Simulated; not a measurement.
The complex Cu vacancy + Mo on the Cu site in fcc Cu (the Cu site; Cu 2.57 Å away) and its isolated parts, neutral cells.

Calculation: PBE, PAW (plane waves to 420 eV). Set-up: 32-site cell; 6×6×6 shifted k-points; no Hubbard U; only a starting moment of zero was run, so a magnetic state of Mo isn't ruled out; not converged in cell size; the relaxation kept the symmetry of the starting site.

| defect | charge | E_f, elements as references (eV) |
|---|---|---|
| Cu vacancy | 0 | 1.11 |
| Mo on the Cu site | 0 | 1.76 |
| Cu vacancy + Mo on the Cu site | 0 | 2.94 |

Binding energy, the parts less the complex: 1.11 + 1.76 − (2.94) = -0.07 eV, within the error of this cell, so no clear binding.
